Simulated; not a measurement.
The reference is P in the black-P type structure (space group Cmce, No. 64; a = 3.350 Å, b = 9.898 Å, c = 3.826 Å; layered, stacked along the Cartesian y axis).

Calculations: PBEsol-D3(BJ), no spin-orbit coupling, earlier PAW set.

Base values:

The volume per atom is 15.86 Å³ and the band gap comes out as zero. At this level the cell relaxes to an over-compressed, metallic form with c far too short; real black phosphorus is a narrow-gap semiconductor.

One thing is altered: hydrostatic tension (pressure −1 GPa).

Task: Predict the new volume per atom.

Result: The volume per atom goes up by 0.46 Å³, from 15.86 Å³ to 16.32 Å³.

Task: Estimate the effect on the band gap.

Result: The band gap remains zero.

Load acts through the strain it causes; cell and atoms are relaxed under it. No phonon test of stability was made.
